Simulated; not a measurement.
## PBE against PBEsol: ZnCu2GeS4, uniaxial strain ε_yy = +0.81 %

Start from ZnCu$_{2}$GeS$_{4}$ (space group I-4, No. 82; a = 5.360 Å, c = 10.650 Å). Axes: x, y, z lie along a, b, c of the conventional cell.

(Cell as relaxed with PBE.)

Levels (PAW): PBE (420 eV, no SOC); PBEsol (420 eV, scalar-relativistic without spin-orbit coupling).

Each level relaxes its own structure.

```csv
base,PBE,PBEsol
volume per atom,19.12 Å³,18.18 Å³
lattice parameter a,5.360 Å,5.267 Å
band gap,0.47 eV,0.60 eV
```

One thing is altered: the cell is stretched by 0.81 % along y with no lateral relaxation, atoms relaxed at fixed cell.

| quantity | PBE | PBEsol |
|---|---|---|
| band gap | 0.44 eV | (withheld) |
| shortest interatomic distance | 2.295 Å | (withheld) |
| stress (xx, yy, zz, yz, xz, xy; compression positive) | (-0.46, -0.81, -0.47, 0.00, 0.00, 0.00) GPa | (withheld) |
| valence-band top at Γ (three highest levels, from the VBM) | 0.00, -0.08, -0.11 eV | (withheld) |

**Question.** What does PBEsol give?

**Answer.** 
- band gap, PBEsol: 0.57 eV
- shortest interatomic distance, PBEsol: 2.262 Å
- stress (xx, yy, zz, yz, xz, xy; compression positive), PBEsol: (-0.55, -0.92, -0.56, 0.00, 0.00, 0.00) GPa
- valence-band top at Γ (three highest levels, from the VBM), PBEsol: 0.00, -0.07, -0.10 eV

PBE's band gap lies 0.13 eV below PBEsol's; PBE's shortest interatomic distance lies 0.033 Å above PBEsol's (1.5 %). Neither level is exact; PBEsol is the comparison here, not a measurement.

No phonon test of stability was made. The final runs are not spin-polarised.
